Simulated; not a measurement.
The parent structure is ZnGeP2 in the chalcopyrite structure (space group I-42d, No. 122; a = 5.500 Å, c = 10.845 Å). Axes: x, y, z lie along a, b, c of the conventional cell.

Level of theory: PBE, spin-orbit coupling left out.

Strains are applied to the cell and any free atomic positions relax.

One change was made to it. Results:

```tsv
quantity	base	after
energy relative to the base (free energy F)	0 meV/atom	+1.8 meV/atom
shortest interatomic distance	2.360 Å	2.348 Å
pressure (mean of the normal stresses, compression positive)	0.00 GPa	1.16 GPa
```

Question: What was done to the base?
(A) uniaxial strain ε_xx = −1.50 %
(B) uniaxial strain ε_xx = −3.00 %
(C) uniaxial strain ε_xx = −2.25 %

Answer: A, uniaxial strain ε_xx = −1.50 %. For comparison, the energy relative to the base in the other runs: uniaxial strain ε_xx = −3.00 % gives +7.1 meV/atom; uniaxial strain ε_xx = −2.25 % gives +4.0 meV/atom.

Whether these cells are dynamically stable was not tested.
